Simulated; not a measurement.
Take ZnSnO3 (space group R3c, No. 161) as the base.

```xyz
10
Lattice="2.6709 1.5421 4.7364 -2.6709 1.5421 4.7364 0.0000 -3.0841 4.7364" Properties=species:S:1:pos:R:3 pbc="T T T"
Zn     0.0000     0.0000     4.1751
Zn     0.0000     0.0000    11.2797
Sn     0.0000     0.0000     0.1732
Sn     0.0000     0.0000     7.2777
O      1.6201     0.0517     5.8933
O     -0.8549     1.3772     5.8933
O     -0.7653    -1.4289     5.8933
O      0.7653     1.6552     8.2615
O     -1.8161    -0.1649     8.2615
O      1.0508    -1.4903     8.2615
```

Cartesian axes are those of the cell as printed.

Structures relaxed with PBE, no spin-orbit coupling, earlier PAW set.

Base:

Simulated powder pattern, Cu Kα, λ = 1.54184 Å (kinematic, ideal powder, no thermal factors, no anomalous dispersion; the 14 strongest lines at most, above 2 %, up to 2θ = 90°):

```csv
2θ (°),I/Imax (%),hkl
22.94,34,(012)
31.76,100,(104)
33.55,82,(110)
46.87,40,(024)
51.58,31,(116)
55.41,13,(018)
58.87,37,(214)
59.99,27,(300)
66.36,7.1,(208)
69.16,9.4,(1 0 10)
70.52,9.8,(220)
76.44,9.4,(128)
79.41,13,(134)
88.71,9.0,(2 1 10)
```

Modification: compressive biaxial strain of 4.43 % in the plane normal to [001], as in epitaxy on a mismatched substrate; the out-of-plane cell vector and the atoms relax.

Q: Predict the new powder pattern.

A: 
Simulated powder pattern, Cu Kα, λ = 1.54184 Å (kinematic, ideal powder, no thermal factors, no anomalous dispersion; the 14 strongest lines at most, above 2 %, up to 2θ = 90°):

| 2θ (°) | d (Å) | I/Imax (%) | hkl |
|---|---|---|---|
| 23.43 | 3.797 | 42 | (012) |
| 31.51 | 2.839 | 100 | (104) |
| 35.16 | 2.553 | 79 | (110) |
| 47.92 | 1.898 | 36 | (024) |
| 51.49 | 1.775 | 47 | (116) |
| 53.65 | 1.708 | 9.9 | (018) |
| 60.81 | 1.523 | 32 | (214) |
| 63.08 | 1.474 | 25 | (300) |
| 66.56 | 1.405 | 15 | (1 0 10) |
| 74.32 | 1.276 | 9.1 | (220) |
| 77.56 | 1.231 | 8.2 | (0 2 10) |
| 82.94 | 1.164 | 11 | (134) |
| 85.68 | 1.134 | 9.6 | (226) |
| 88.11 | 1.109 | 13 | (2 1 10) |

The indices refer to the base's conventional cell; one index is shown for lines that coincide.

Stability against distortions was not tested.
